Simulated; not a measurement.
```yaml
crystal:
  lattice:
    - [0.02971, -4.09836, -4.09836]
    - [0.00000, -4.07403, 4.07403]
    - [-8.16402, 0.02959, 0.02959]
  atoms:
    - { symbol: Si, position: [0.24504, 0.50000, 0.36653] }
    - { symbol: Si, position: [0.75860, 0.00000, 0.87900] }
    - { symbol: Ti, position: [0.75216, 0.50000, 0.37672] }
    - { symbol: Ti, position: [0.25557, 0.00000, 0.88380] }
    - { symbol: Si, position: [0.99717, 0.25585, 0.11652] }
    - { symbol: Ti, position: [0.49761, 0.74785, 0.63091] }
    - { symbol: Si, position: [0.99717, 0.74415, 0.11652] }
    - { symbol: Ti, position: [0.49761, 0.25215, 0.63091] }
    - { symbol: Si, position: [0.50591, 0.50000, 0.00515] }
    - { symbol: Ti, position: [0.99968, 0.00000, 0.49582] }
    - { symbol: Si, position: [0.99869, 0.50000, 0.75614] }
    - { symbol: Ti, position: [0.49918, 0.00000, 0.24243] }
    - { symbol: N, position: [0.99178, 0.24521, 0.88393] }
    - { symbol: N, position: [0.48387, 0.72790, 0.37879] }
    - { symbol: N, position: [0.76935, 0.50000, 0.12100] }
    - { symbol: N, position: [0.25914, 0.00000, 0.63511] }
    - { symbol: N, position: [0.24100, 0.50000, 0.61931] }
    - { symbol: N, position: [0.78720, 0.00000, 0.10595] }
    - { symbol: N, position: [0.50967, 0.24309, 0.88346] }
    - { symbol: N, position: [0.01153, 0.73209, 0.35077] }
    - { symbol: N, position: [0.99178, 0.75479, 0.88393] }
    - { symbol: N, position: [0.48387, 0.27210, 0.37879] }
    - { symbol: N, position: [0.23401, 0.50000, 0.12804] }
    - { symbol: N, position: [0.73877, 0.00000, 0.64955] }
    - { symbol: N, position: [0.75363, 0.50000, 0.62504] }
    - { symbol: N, position: [0.21883, 0.00000, 0.12163] }
    - { symbol: N, position: [0.50967, 0.75691, 0.88346] }
    - { symbol: N, position: [0.01153, 0.26791, 0.35077] }
```

Levels used, each named beside its values: PBE (plane waves to 420 eV, PAW); HSE06 (plane waves to 420 eV, PAW). Geometries and values that name no level are of the first. No spin–orbit coupling; the runs are not spin-polarised; PBE gaps are too small against experiment. Its k-point mesh 4×4×3, Fermi–Dirac width 0.01 eV. HSE06 ran on meshes of its own (3×3×2); its edges and gaps are taken over the mesh and over extra points off it, mostly where PBE has its edges.

**Question.** Give the composition and order of this alloy cell, and its volume, bond lengths and gap.

**Answer.** A 28-atom cell of (Si,Ti)3N4 started in the spinel nitride structure, site fractions Si 0.500, Ti 0.500, short-range order 0.00 in the first shell of the mixed sites (0 is random, a negative value favours unlike neighbours), space group Pm at the end.
The volume per atom is 9.74 Å³, the N–Si bonds is 1.902 Å on average, from 1.770 to 2.064 (32) and the N–Ti bonds is 2.016 Å on average, from 1.876 to 2.091 (32). The PBE gap over the mesh and listed points off it comes out as 0.81 eV and the HSE06 gap (3×3×2 mesh) is 1.89 eV.
